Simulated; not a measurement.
Start of a relaxation of rock-salt YAs (0 0 1) on zinc-blende GaAs (0 0 1) (film strained to the substrate, started from cuts of the bulks and a machine-learned relaxation; slabs As6Ga5 and As4Y4, which can lie off the formulas), prepared with a machine-learned potential:

```yaml
crystal:
  lattice:
    - [4.06279, 0.00000, -0.02936]
    - [0.00000, 4.06279, 0.00228]
    - [0.13381, -0.32138, 27.72943]
  atoms:
    - { symbol: As, position: [0.94913, 0.45986, 0.14274] }
    - { symbol: As, position: [0.51255, 0.92932, 0.03830] }
    - { symbol: As, position: [0.95544, 0.48660, 0.35095] }
    - { symbol: As, position: [0.45298, 0.98460, 0.24748] }
    - { symbol: As, position: [0.97423, 0.40944, 0.56139] }
    - { symbol: As, position: [0.46014, 0.96376, 0.45594] }
    - { symbol: Ga, position: [0.95348, 0.96140, 0.19496] }
    - { symbol: Ga, position: [0.43848, 0.43512, 0.09080] }
    - { symbol: Ga, position: [0.95903, 0.99358, 0.40381] }
    - { symbol: Ga, position: [0.45792, 0.49244, 0.29931] }
    - { symbol: Ga, position: [0.48279, 0.47106, 0.50758] }
    - { symbol: As, position: [0.20165, 0.89336, 0.74575] }
    - { symbol: As, position: [0.68246, 0.40496, 0.64501] }
    - { symbol: As, position: [0.20424, 0.91515, 0.95536] }
    - { symbol: As, position: [0.70990, 0.39623, 0.85424] }
    - { symbol: Y, position: [0.70228, 0.39318, 0.74785] }
    - { symbol: Y, position: [0.17969, 0.90565, 0.63642] }
    - { symbol: Y, position: [0.70561, 0.41614, 0.96274] }
    - { symbol: Y, position: [0.21028, 0.89588, 0.85215] }
```

These are PBE (plane waves to 420 eV, PAW) values and carry that method's errors. Spin–orbit coupling is left out; the runs are not spin-polarised. Its k-point mesh 8×8×1, Fermi–Dirac width 0.05 eV.

Held fixed: cell quantities a, b, gamma; free forces relaxed under 0.04 eV/Å.

Question: What does it relax into, and how much energy is released?

Answer: The energy falls by 0.307 eV, and the end has space group P1.

```yaml
crystal:
  lattice:
    - [4.06201, 0.00011, -0.08512]
    - [0.00017, 4.06277, 0.01429]
    - [-0.24851, -0.23924, 27.49184]
  atoms:
    - { symbol: As, position: [0.89493, 0.44323, 0.14140] }
    - { symbol: As, position: [0.52943, 0.93922, 0.03902] }
    - { symbol: As, position: [0.94656, 0.44899, 0.35096] }
    - { symbol: As, position: [0.42826, 0.94735, 0.24626] }
    - { symbol: As, position: [0.99038, 0.35376, 0.55940] }
    - { symbol: As, position: [0.46586, 0.96713, 0.45583] }
    - { symbol: Ga, position: [0.91851, 0.94497, 0.19440] }
    - { symbol: Ga, position: [0.37973, 0.44100, 0.08909] }
    - { symbol: Ga, position: [0.95681, 0.95010, 0.40375] }
    - { symbol: Ga, position: [0.43635, 0.44928, 0.29909] }
    - { symbol: Ga, position: [0.48870, 0.47490, 0.50914] }
    - { symbol: As, position: [0.23465, 0.92787, 0.74730] }
    - { symbol: As, position: [0.67103, 0.42806, 0.64345] }
    - { symbol: As, position: [0.21447, 0.93806, 0.95907] }
    - { symbol: As, position: [0.75268, 0.43401, 0.85556] }
    - { symbol: Y, position: [0.73908, 0.42807, 0.74829] }
    - { symbol: Y, position: [0.16921, 0.92019, 0.64051] }
    - { symbol: Y, position: [0.72142, 0.43772, 0.95902] }
    - { symbol: Y, position: [0.25422, 0.93383, 0.85123] }
```
